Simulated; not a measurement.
## Step by step: energy of the reaction between neutral defects in Pt (fcc, Fm-3m)

This concerns the energy of the reaction between neutral defects in Pt (fcc, Fm-3m). Reaction: cell B + cell C → cell A + 8 Pt (fcc). A negative value means that the right-hand side lies lower.

A: a supercell of 8 sites of Pt (fcc, Fm-3m) with one empty Pt site amid 12 Pt; H off the lattice sites (5 Pt at 2.00–2.30 Å); the closest two of these centres are 1.7 Å apart; spin state with PBE: run without spin.

B: a supercell of 8 sites of Pt (fcc, Fm-3m) with H off the lattice sites (6 Pt at 2.01 Å); spin state with PBE: run without spin.

C: a supercell of 8 sites of Pt (fcc, Fm-3m) with one empty Pt site amid 12 Pt; spin state with PBE: run without spin.

Setting: static, neutral cells (PAW) whose structures rest at the PBE level. The program runs with its PAW set soft_1. Other levels take these structures. The lattices are those relaxed with PBE, so at other levels the solids can be strained. A dispersion term (D3(BJ), or D4 for r2SCAN) was computed beside these levels and is taken off wherever the name lacks it. Spin-orbit coupling is left out. Cell A has symmetry I4mm and got no random move, so less symmetric positions, which may lie lower, weren't tried. Cell B has symmetry Fm-3m and got no random move, so less symmetric positions, which may lie lower, weren't tried. Cell C has symmetry Fm-3m and got no random move, so less symmetric positions, which may lie lower, weren't tried.

Total energies of the cells in eV, at zero smearing width. They compare only within one column; the weights balance every element.

```csv
cell,atoms,weight,r2SCAN
A: Pt:H_i + V_Pt,8,+1,-87782.85352
B: Pt:H_i,9,−1,-100321.29840
C: Pt:V_Pt,7,−1,-87767.10627
Pt (fcc),8,+1,-100305.97851
```

r2SCAN: (-87782.85352) − (-100321.29840) − (-87767.10627) + (-100305.97851) = -0.427 eV.

What follows from the r2SCAN value: Per mole of the reaction as written, -0.427 eV × 96.485 = -41.2 kJ.
